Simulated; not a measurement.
A computed series for Nb: response to strain

Consider Nb in the bcc (W type) structure (space group Im-3m, No. 229; a = 3.2730 Å; relaxed with 0.1 eV smearing). Axes: x, y, z lie along the cube axes.

Strains are applied to the cell and any free atomic positions relax; under biaxial strain the out-of-plane vector relaxes too.

Computed with PBEsol, PAW, 420 eV (without spin-orbit coupling).

Notes on the quantities. pressure: mean of the normal stresses, compression positive; energy relative to the base: free energy F.

```csv
case,pressure,energy relative to the base,space group
base,0.0 GPa,0 meV/atom,Im-3m (No. 229)
"biaxial strain −2.34 %, plane normal [111], relaxed out of plane",1.6 GPa,+6.0 meV/atom,R-3m (No. 166)
isotropic strain −3.69 %,25.0 GPa,+134 meV/atom,Im-3m (No. 229)
isotropic strain −1.37 %,8.1 GPa,+17 meV/atom,Im-3m (No. 229)
tensor shear ε_yz = +0.93 %,0.0 GPa,+0.3 meV/atom,Fmmm (No. 69)
```

Stability against distortions was not tested. The base started in P-1 and relaxed to Im-3m at this level. The final runs are not spin-polarised.
